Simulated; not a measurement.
Band offsets of InP less GaAs at a (001) junction, both in the zinc blende type on the lattice of InP, plain interfaces, from a 6/6 superlattice relaxed at PBE. Every level ran on that geometry; hybrids on coarser meshes.

Values marked by level come from PBE (plane waves to 420 eV, PAW); HSE06 (plane waves to 420 eV, PAW); HSE06 with spin-orbit coupling (plane waves to 420 eV, PAW). Geometries and values that name no level are of the first. Values not marked SOC have no spin–orbit coupling; PBE gaps are too small against experiment. Its k-point mesh 7×7×1, Fermi–Dirac width 0.01 eV. HSE06 ran on meshes of its own (5×5×4, 4×4×1, 4×4×3); its edges and gaps are taken over the mesh and over extra points off it, mostly where PBE has its edges.

```json
[
 {"level": "HSE06", "valence offset (eV)": "-0.50", "conduction offset (eV)": "+0.30", "alignment": "–"},
 {"level": "HSE06+SOC", "valence offset (eV)": "-0.51", "conduction offset (eV)": "+0.30", "alignment": "type I"}
]
```

Why is there no PBE row?

PBE closes the gap, or all but closes it, in a layer or in the superlattice, so band counts don't tell its edges and its line-up can't be trusted.
